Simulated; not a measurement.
# ZrO2, response to strain

The reference is ZrO2 (space group P4_2/nmc, No. 137; a = 3.6210 Å, c = 5.2828 Å). Axes: x, y, z lie along a, b, c of the conventional cell.

Strains are applied to the cell and any free atomic positions relax; under stress the whole cell relaxes.

Calculations: PBE (PAW; 420 eV plane waves; without spin-orbit coupling).

Notes on the quantities. energy relative to the base: free energy F.

```tsv
variant	band gap	smallest direct gap	gap character	energy relative to the base
base	4.04 eV	4.13 eV	indirect, k = (0.222, 0.222, 0) in the run's primitive reciprocal basis → Γ	0 meV/atom
isotropic strain −1.88 %	4.12 eV	4.22 eV	indirect, A → Γ	+21 meV/atom
isotropic strain −1.14 %	4.11 eV	4.19 eV	indirect, Z → Γ	+7.6 meV/atom
isotropic strain −0.57 %	4.09 eV	4.16 eV	indirect, Z → Γ	+1.9 meV/atom
uniaxial strain ε_yy = +4.63 %	3.67 eV	3.82 eV	indirect, k = (0.111, 1/3, 0) in the run's primitive reciprocal basis → Γ	+23 meV/atom
uniaxial stress, 5 GPa compression along z	3.87 eV	3.98 eV	–	+3.3 meV/atom
uniaxial stress, 1 GPa tension along x	4.02 eV	4.11 eV	indirect, k = (0.222, 0.222, 0) in the run's primitive reciprocal basis → Γ	+0.2 meV/atom
```

Stability under load was not tested beyond the relaxation. This is not the structure that ZrO2 has at room temperature and ambient pressure. k-point labels follow each cell's own Brillouin zone.
